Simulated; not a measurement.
Terminations of the (111)A surface of zinc-blende BP (B plane on top), measured from the surface '2x2 with 3 H on 4 top atoms'. Atoms come from or go to: Al: fcc Al, B: alpha boron, H: ½ H2(g), Mg: hcp Mg, O: ½ O2(g), P: black phosphorus, S: ⅛ S8(g), Si: silicon. ΔE is the energy of forming the row's surface from that one (negative: more stable at these reservoirs); the vacuum level's shift is aligned on the shared bottom. No zero-point or thermal terms. These are constructed structures in small cells; real faces may alloy, dewet or reconstruct in larger ones, and not all known structures of the face are among them. Slabs of about 14 Å with all that they carry, Fermi-Dirac smearing of 0.025 eV. Bottom of the slabs: H caps. Relaxed from the named starts with such symmetry as they have, on meshes of like density; energies extrapolated to zero smearing; no spin-orbit coupling, no U. Spin-polarised runs, if any, are marked in brackets, and their order is one that fits the cell; the others ran without spin. Where a second, spin-polarised start was run, the lower counts. A dash marks a value that is undefined for that row (no clear gap, or no work function of a gapped slab) or was not read reliably on its mesh.

These are PBE (plane waves to 420 eV, PAW) values and carry that method's errors.

```csv
surface,atoms added per 1x1,ΔE per 1x1 (eV),slab gap (eV),shift of the vacuum level (eV),work function (eV)
"SH on every top atom [spin start, no net moment]","+0.25 H, +1 S",-0.29,–,-0.20,–
2x2 B vacancy,"-0.25 B, -0.75 H",?,0.42,-0.49,–
"2x2 Si adatom at T4 [spin, 1.0 μB a cell]","-0.75 H, +0.25 Si",1.09,–,0.02,–
2x2 with 3 H on 4 top atoms,none,0.00,0.81,0.00,–
2x2 B adatom at H3,"+0.25 B, -0.75 H",1.50,–,0.33,–
"2x2 Si adatom at H3 [spin, 0.9 μB a cell]","-0.75 H, +0.25 Si",1.09,–,-0.23,4.40
2x2 P adatom at T4,"-0.75 H, +0.25 P",0.90,0.47,0.53,–
"2x2 Mg adatom at T4 [spin start, no net moment]","-0.75 H, +0.25 Mg",1.23,–,-1.24,3.45
"2x2 with 3 OH on 4 top atoms [spin start, no net moment]",+0.75 O,-1.97,0.35,0.09,–
"2x2 O adatom at H3 (1 B–O bonds formed) [spin, 1.0 μB a cell]","-0.75 H, +0.25 O",0.55,–,2.11,6.42
2x2 Al adatom at H3,"+0.25 Al, -0.75 H",1.08,–,-0.61,–
2x2 Al adatom at T4,"+0.25 Al, -0.75 H",1.08,0.55,-0.54,–
```

Task: Some entries are withheld; supply them.

Result: 
- 2x2 B vacancy, ΔE per 1x1 (eV): 1.25
